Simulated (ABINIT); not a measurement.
ABINIT run on BaZrO3 (Pm-3m, 5 atoms in the cell): self-consistent single point.

Level of theory: LDA (PW92), norm-conserving pseudopotentials (PseudoDojo nc-sr-04 LDA standard) (plane waves; ABINIT 10.0.3).

```
CELL_PARAMETERS angstrom
      4.21239     0.00000     0.00000
      0.00000     4.21239     0.00000
      0.00000     0.00000     4.21239
ATOMIC_POSITIONS crystal
  Ba 0.00000 0.00000 0.00000
  Zr 0.50000 0.50000 0.50000
  O  0.50000 0.00000 0.50000
  O  0.00000 0.50000 0.50000
  O  0.50000 0.50000 0.00000
```

Reference input (self-consistent single point, DFT, PBEsol, plane waves, norm-conserving pseudopotentials (PseudoDojo nc-sr-04 PBEsol standard)): pseudos = [Ba.upf, Zr.upf, O.upf]; ecut = 1143 eV; occopt = 3; tsmear = 0.05 eV; ngkpt = 8 8 8; nshiftk = 1; shiftk = 0 0 0; potentials = PseudoDojo nc-sr-04 PBEsol standard; nband = 27; kptopt = 1; nstep = 100; tolvrs = 1e-11. This run's input differs from it in these lines:

```diff
@@ -1,2 +1,2 @@
-# BaZrO3, PseudoDojo nc-sr-04 PBEsol standard
+# BaZrO3, PseudoDojo nc-sr-04 LDA standard
 pp_dirpath "./"
```

Its files differ too (potentials: PseudoDojo nc-sr-04 PBEsol standard → PseudoDojo nc-sr-04 LDA standard).

Output, abridged:

```
--- !BeginCycle
solver: {iscf: 7, nstep: 100, nline: 4, wfoptalg: 0, }
tolerances: {tolvrs: 1.00E-11, }
...

     iter   Etot(hartree)      deltaE(h)  residm     vres2
 ETOT  1  -128.17048641940    -1.282E+02 2.060E-01 1.664E+03
 ETOT  2  -127.38444354124     7.860E-01 3.171E-02 4.078E+03
 ETOT  3  -128.64748450653    -1.263E+00 1.613E-02 9.091E+01
 ETOT  4  -128.67142677621    -2.394E-02 9.843E-03 5.287E+00
 ETOT  5  -128.67127295671     1.538E-04 1.964E-03 4.201E+00
   [... 5 lines left out ...]
 ETOT 11  -128.67233339574    -1.644E-10 6.374E-04 1.428E-08
 ETOT 12  -128.67233339575    -1.049E-11 3.508E-04 2.175E-10
 ETOT 13  -128.67233339575     3.070E-12 5.123E-04 3.100E-10
 ETOT 14  -128.67233339575     1.904E-12 3.211E-04 1.558E-12
 At SCF step   14       vres2   =  1.56E-12 < tolvrs=  1.00E-11 =>converged.

 Cartesian components of stress tensor (hartree/bohr^3)
  sigma(1 1)=  2.57983918E-04  sigma(3 2)=  0.00000000E+00
  sigma(2 2)=  2.57983918E-04  sigma(3 1)=  0.00000000E+00
  sigma(3 3)=  2.57983918E-04  sigma(2 1)=  0.00000000E+00

 ----iterations are completed or convergence reached----

 reduced coordinates (array xred) for    5 atoms
       0.000000000000      0.000000000000      0.000000000000
       0.500000000000      0.500000000000      0.500000000000
       0.500000000000      0.000000000000      0.500000000000
       0.000000000000      0.500000000000      0.500000000000
       0.500000000000      0.500000000000      0.000000000000
 cartesian forces (eV/Angstrom) at end:
    1     -0.00000000000000    -0.00000000000000    -0.00000000000000
   [... lines left out ...]
 Fermi (or HOMO) energy (hartree) =   0.27829   Average Vxc (hartree)=  -0.41916
   [... lines left out ...]
total_energy        : -1.28672333395745E+02
total_energy_eV     : -3.50135225619353E+03
band_energy         : -8.72039491068987E+00
...

-Cartesian components of stress tensor (GPa)         [Pressure= -7.5901E+00 GPa]
- sigma(1 1)=  7.59014763E+00  sigma(3 2)=  0.00000000E+00
- sigma(2 2)=  7.59014763E+00  sigma(3 1)=  0.00000000E+00
- sigma(3 3)=  7.59014763E+00  sigma(2 1)=  0.00000000E+00

 Calculation completed.
```

The run converged in 14 iterations. Against the reference run the pressure goes from -3.76 to -7.59 GPa and the gap on the mesh goes from 3.130 to 3.103 eV.

The starting cell comes from a database of computed structures (which also holds hypothetical and non-ambient phases and stackings), without a prior relaxation at this level. With a pressure of about -8 GPa the cell is away from its equilibrium volume at this level.

Cost on one core of a shared machine: roughly 5 min.
